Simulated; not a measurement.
**Defect reactions in SiC (4H)**

Each row is products less reactants, the perfect crystal making up the balance. Where Si (diamond) is named, it is the source of the silicon atom that fills the emptied site, so it counts as a reactant. Values in eV.

Computed with an electronic-structure code (plane waves, PAW), the program's default PAW set, cutoff 420 eV, 500 eV for r2SCAN. The structures are at rest with PBE, within the held lattices; other levels are single points on them. Neutral cells; Fermi-Dirac smearing of at most 0.05 eV in the solids, energies taken to zero width. The lattices are those relaxed with PBE, so at other levels the solids can be strained, which adds to the spread. Larger cells are relaxed from a start prepared with the learned potential CHGNet, on a coarser mesh till forces fall under 0.03 eV/Å, which some starts already meet. A dispersion term (D3(BJ), or D4 for r2SCAN) was computed beside these levels and is taken off wherever the name lacks it. The PAW files were made for PBE and serve at the other functionals too. Space groups of crystals are read within 0.01 Å. Static lattices, no vibrational contributions. No structure search was made; lower ones may exist. Spin-orbit coupling is left out. No search over spin orders was made beyond those shown, and the Mg cells were run without spin polarisation. No correction for cell size. For some rows a cell is symmetric and got no random move, so less symmetric positions weren't tried.

| system | r2SCAN | PBEsol |
|---|---|---|
| [C_Si + Si_C; 1.9 Å apart] → [C_Si] and [Si_C] | 2.33 | 2.13 |
| [H_i + V_Si; V_Si amid 4 C; H_i amid 1 C; 0.9 Å apart] → [H_i]; Si (diamond); Si35HC36: parallel moments | -2.46 | [?] |
| [Mg_Si] → [Mg_i]; Si (diamond) | 3.12 | 2.22 |
| perfect crystal → [C_Si] and [Si_C] | 8.25 | [?] |
| [Cu_Si] → [Cu_i]; Si (diamond); CuSi35C36: parallel moments | 1.03 | 0.34 |
| [W_Si] → [W_i]; Si (diamond); WSi35C36: parallel moments | 5.78 | 4.55 |
| perfect crystal → [C_i] and [V_C] | 12.29 | 11.22 |

Task: Complete the blanks.

Result: 
- [H_i + V_Si; V_Si amid 4 C; H_i amid 1 C; 0.9 Å apart] → [H_i]; Si (diamond); Si35HC36: parallel moments, PBEsol: -3.16
- perfect crystal → [C_Si] and [Si_C], PBEsol: 7.38

The program is an electronic-structure code.
